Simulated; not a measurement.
## Alloy series in SiC

Start from SiC in the wurtzite structure (space group P6_3mc, No. 186; a = 3.076 Å, c = 5.048 Å).

The other end (x = 1) is PtC in the wurtzite structure (space group P6_3mc, No. 186; a hypothetical phase, not in the database extracts checked): 12.72 Å³/atom, gap zero; this end may not be an ambient phase.

Pt replaces a fraction x of Si; each row is one arrangement (x, atoms in the cell, starting space group or random), fully relaxed.

Levels (PAW, earlier PAW set): PBEsol (420 eV, without spin-orbit coupling); r2SCAN (500 eV, no SOC); PBEsol+SOC (420 eV for SiC, 600 eV for the cells with Pt, noncollinear with spin-orbit coupling).

Band gaps by level, all at the geometries relaxed with PBEsol:

| case | PBEsol | r2SCAN | PBEsol+SOC |
|---|---|---|---|
| base | 2.13 eV | 2.65 eV | 2.12 eV |
| x(Pt) = 0.25, 8 atoms, P3m1 | zero | zero | zero |
| x(Pt) = 0.5, 8 atoms, P3m1 | zero | zero | zero |
| x(Pt) = 0.5, 4 atoms, P3m1 | zero | zero | zero |
| x(Pt) = 0.5, 8 atoms, Pmn2_1 | zero | zero | zero |

Single points use the geometry relaxed with PBEsol. Differences between runs with and without spin-orbit coupling are approximate. These are small ordered cells, not random alloys; other orderings at the same x differ. Whether these cells are dynamically stable was not tested. The runs without spin-orbit coupling are not spin-polarised. PtSi3C4 has a high density of states at the Fermi level and may be magnetic at this level.
